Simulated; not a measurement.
**Carrier properties of a hypothetical litharge-type SnSe monolayer (P4/nmm, not the puckered layer of ordinary SnSe)**

Given:

```
CELL_PARAMETERS angstrom
      5.08264     0.00000     0.00000
      0.00000     5.08264     0.00000
      0.00000     0.00000    18.79633
ATOMIC_POSITIONS crystal
  Sn 0.50000 0.00000 0.56505
  Sn 0.00000 0.50000 0.43495
  Se 0.00000 0.00000 0.50000
  Se 0.50000 0.50000 0.50000
```

All values below come from PBEsol, rigid bands (plane waves, PAW, scalar-relativistic). How the cell was made: cell and atoms relaxed with PBEsol.

| Quantity | Value |
|---|---|
| band gap | 1.07 eV |
| electron conductivity mass (300 K, dilute) | 0.94 mₑ |
| effective density of states N_c (300 K) | 7.7e13 cm⁻² |
| Seebeck coefficient, n-type 1.9e12 cm⁻², 300 K | -455 μV/K |

Rigid bands; masses and Seebeck coefficients take one relaxation time τ for all states and one kind of carrier; polarons and phonon drag are left out. Spin-orbit coupling is left out.
